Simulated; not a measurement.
Worked example: self-consistent single point of a (001) slab of Ba(MgSb)2 (cut from a parent of space group no. 164; 5 atoms in the cell) in the unnamed code.

Computed with PBEsol, default PAW files made with PBE (plane waves; the unnamed code).

```xyz
5
Lattice="4.7841 0.0000 0.0000 -2.3921 4.1432 0.0000 0.0000 0.0000 20.1631" Properties=species:S:1:pos:R:3 pbc="T T T"
Ba     0.0000     0.0000    10.0815
Mg     2.3921     1.3811    13.1631
Mg     0.0000     2.7621     7.0000
Sb     2.3921     1.3811     7.8767
Sb     0.0000     2.7621    12.2863
```

Reference input (self-consistent single point, DFT, PBEsol, plane waves, default PAW files made with PBE): basis.ecutwfc = 30.9 Ry; kpoints.mp_grid.grid = 6 6 1; hamiltonian.xc = pbesol; hamiltonian.pseudopotentials = {kind: paw} (the program's default PAW files); scf.occupations.method = fermi_dirac; scf.occupations.width = 0.0037 Ry. This run's input differs from it in these lines:

Unnamed-code input:
```diff
@@ -15,3 +15,3 @@
 kpoints:
-  mp_grid: { grid: [6, 6, 1] }
+  mp_grid: { grid: [4, 4, 1] }
 hamiltonian:
```

The program printed (abridged):

```
SCF iter   1: F=—  HF=-22505.128286 eV  |F-HF|=—  |Δ(HF+E_count)|=         —  Δρ=1.87e-3  dr2=1.95e-2  ethr=1.77e-3  ⟨swp⟩=14.0  Hψ=822  notcnv=0
all-band conjugate gradients solve this SCF's bands
preconditioner: auto → Resta (q_TF=auto, 1.989 Å⁻¹)
SCF iter   2: F=—  HF=-22505.128243 eV  |F-HF|=—  |Δ(HF+E_count)|=   4.27e-5  Δρ=9.31e-4  dr2=5.09e-3  ethr=3.25e-5  ⟨swp⟩=3.0  Hψ=297  notcnv=0  defer=1
   [... lines left out ...]
SCF iter   4: F=—  HF=-22505.129017 eV  |F-HF|=—  |Δ(HF+E_count)|=   1.16e-5  Δρ=1.21e-4  dr2=3.15e-4  ethr=1.03e-6  ⟨swp⟩=2.2  Hψ=246  notcnv=0  defer=1
SCF iter   5: F=—  HF=-22505.128992 eV  |F-HF|=—  |Δ(HF+E_count)|=   2.45e-5  Δρ=3.36e-5  dr2=3.09e-5  ethr=5.26e-7  ⟨swp⟩=2.2  Hψ=193  notcnv=0  defer=1
SCF iter   6: F=—  HF=-22505.129098 eV  |F-HF|=—  |Δ(HF+E_count)|=   1.06e-4  Δρ=1.27e-5  dr2=1.05e-6  ethr=5.15e-8  ⟨swp⟩=2.0  Hψ=240  notcnv=0  defer=1
SCF iter   7: F=-22505.129099 eV  HF=-22505.129099 eV  |F-HF|=6.21e-8  |Δ(HF+E_count)|=   1.22e-6  Δρ=2.94e-6  dr2=7.37e-8  ethr=1.67e-10  ⟨swp⟩=8.2  Hψ=842  notcnv=0
SCF 1 converged in 7 iterations: F = -22505.129099 eV  dr2 = 7.37e-8
Free energy (F): -22505.129099 eV
Internal energy: -22505.129079 eV  (E = F + TS)
E sigma→0 (E₀):  -22505.129089 eV
Entropy (-TS):   -0.000020 eV (-0.004 meV/atom)
Fermi energy:    1.114032 eV
--- Forces (eV/Å), atoms counted from 1 ---
  atom   1  Ba    -0.00000000     0.00000000     0.00000000
  atom   2  Mg    -0.00000000     0.00000000    -0.68418945
  atom   3  Mg     0.00000000    -0.00000000     0.68418945
  atom   4  Sb    -0.00000000     0.00000000    -0.48552419
  atom   5  Sb     0.00000000    -0.00000000     0.48552419
--- Stress (GPa, compression-positive) ---
       -1.036209       0.000000      -0.000000
        0.000000      -1.036209       0.000000
       -0.000000       0.000000      -0.832426
  P = ⅓ Tr σ = -0.9683 GPa (-9.683 kbar)
  The stress holds the Pulay correction. Without it, at fixed plane waves, as pw.x and ABINIT print it: P = -0.9734 GPa
```

The run converged in 7 iterations. Against the reference run the free energy rises by 12.5 meV/atom, the largest force moves little (0.676 to 0.684 eV/Å) and the gap on the mesh hardly changes (0.940 to 0.930 eV).

The starting cell comes from a database of computed structures (which also holds hypothetical and non-ambient phases and stackings), without a prior relaxation at this level. The slab is cut from that crystal, and its faces are unrelaxed. Its lattice was rescaled by up to half a per cent. Spin-orbit coupling is off.
